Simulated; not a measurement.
Response to strain in K2S

The parent structure is K$_{2}$S in the anti-fluorite structure (space group Fm-3m, No. 225; a = 7.4621 Å). Axes: x, y, z lie along the cube axes.

Strains are applied to the cell and any free atomic positions relax; under biaxial strain the out-of-plane vector relaxes too; under stress the whole cell relaxes.

Level of theory: PBE/PAW, no spin-orbit coupling.

```tsv
change	smallest direct gap	shortest interatomic distance	space group	band gap
base	2.50 eV	3.231 Å	Fm-3m (No. 225)	2.32 eV
biaxial strain −0.94 %, plane normal [001], relaxed out of plane	2.54 eV	3.217 Å	I4/mmm (No. 139)	2.34 eV
biaxial strain +0.61 %, plane normal [001], relaxed out of plane	2.46 eV	3.241 Å	I4/mmm (No. 139)	2.29 eV
biaxial strain +1.11 %, plane normal [110], relaxed out of plane	2.43 eV	3.231 Å	Immm (No. 71)	2.26 eV
uniaxial strain ε_xx = −5.14 %	2.64 eV	3.177 Å	I4/mmm (No. 139)	2.42 eV
uniaxial strain ε_xx = −3.11 %	2.59 eV	3.198 Å	I4/mmm (No. 139)	2.38 eV
uniaxial strain ε_yy = +2.91 %	2.39 eV	3.263 Å	I4/mmm (No. 139)	2.23 eV
tensor shear ε_xy = +3.95 %	2.42 eV	3.172 Å	Immm (No. 71)	2.25 eV
uniaxial stress, 2 GPa compression along z	2.56 eV	3.197 Å	I4/mmm (No. 139)	2.35 eV
uniaxial stress, 1 GPa tension along z	2.42 eV	3.253 Å	I4/mmm (No. 139)	2.24 eV
```

A biaxial case was relaxed in a doubled cell and then solved in the primitive one. Beyond what the load breaks, stability against distortions was not tested.
